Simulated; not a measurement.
# Short convergence ladders for HfN (Fm-3m, 2 atoms in the cell)

```
CELL_PARAMETERS angstrom
      0.00000     2.24870     2.24870
      2.24870     0.00000     2.24870
      2.24870     2.24870     0.00000
ATOMIC_POSITIONS crystal
  Hf 0.00000 0.00000 0.00000
  N  0.50000 0.50000 0.50000
```

Base method: PBEsol, default PAW files made with PBE (plane waves).

Base settings: basis.ecutwfc = 420 eV; kpoints.mp_grid.grid = 13 13 13; hamiltonian.xc = pbesol; hamiltonian.pseudopotentials = {kind: paw} (the program's default PAW files); scf.occupations.method = fermi_dirac; scf.occupations.width = 0.1 eV.

The count of work is k-points × plane waves × bands × iterations; it is no time. Core times come from one kind of shared machine, to one figure; runs under 30 s give none.

**Zone-centre phonons against the cutoff**

In this ladder: phonons.method = dfpt.

The mesh stays at the base's, so the ladder's end is converged at best in this setting alone.

Frequencies are those of the unrelaxed cell, without the LO-TO term of polar crystals.

Only quantities that move along the ladder and can be compared are tabulated.

| basis.ecutwfc | highest zone-centre frequency (cm⁻¹) |
|---|---|
| 210 eV | 525.5 |
| 250 eV | 497.5 |
| 295 eV | 507.2 |
| 355 eV | 498.0 |
| 420 eV | 506.2 |
| 505 eV | 506.1 |
| 630 eV | 506.1 |

Coarsest basis.ecutwfc that holds the highest zone-centre frequency within 2 cm⁻¹ of the last step, with all finer ones: 420 eV; the step before is off by 8.1 cm⁻¹.

**The q mesh of the phonons**

In this ladder: kpoints.mp_grid.grid = 12 12 12; phonons.method = dfpt.

Only quantities that move along the ladder and can be compared are tabulated.

Thermal sums run over frequencies interpolated from this q mesh.

```csv
phonons.qmesh,zero-point energy (meV/atom),vibrational free energy at 300 K (meV/atom),core time / last (rough)
1 1 1,57.06,21.13,–
2 2 2,61.44,29.07,0.1
3 3 3,60.85,28.49,0.3
4 4 4,60.90,28.27,1
```

Coarsest phonons.qmesh that holds the zero-point energy within 0.2 meV/atom of the last step, with all finer ones: 3 3 3, at about 0.3 of the last step's time; the step before is off by 0.54 meV/atom.

Coarsest phonons.qmesh that holds the vibrational free energy at 300 K within 0.5 meV/atom of the last step, with all finer ones: 3 3 3, at about 0.3 of the last step's time; the step before is off by 0.80 meV/atom.

**The size of a vacancy's supercell**

On HfN (Fm-3m, 4 atoms in the cell), and larger cells.

Steps: 2 x 1 x 1 supercell, one Hf atom taken out, nothing relaxed; 2 x 2 x 1 supercell, one Hf atom taken out, nothing relaxed; and so on, with the mesh thinned in proportion.

Only quantities that move along the ladder and can be compared are tabulated.

```tsv
atoms	energy of the cell with the vacancy less the whole one (holds the removed atom on the program's zero: only its change counts) (eV)	count of work / last	core time / last (rough)
4	15606.452	0.16	–
8	15602.801	0.35	0.06
16	15600.955	0.17	–
24	15600.903	1.4	0.5
54	15600.992	1.0	1
```

Smallest size that holds the energy of the cell with the vacancy less the whole one (holds the removed atom on the program's zero: only its change counts) within 0.1 eV: not settled: the last two steps still differ by 0.089 eV, over half the tolerance, so the ladder does not show it.

On the base run: the starting cell has typed, rounded lattice constants, without a prior relaxation at this level. Its lattice was rescaled by up to half a per cent.

Left out of this page: 1 run of the series stopped by limits of time or memory.

Keys are those of the program.
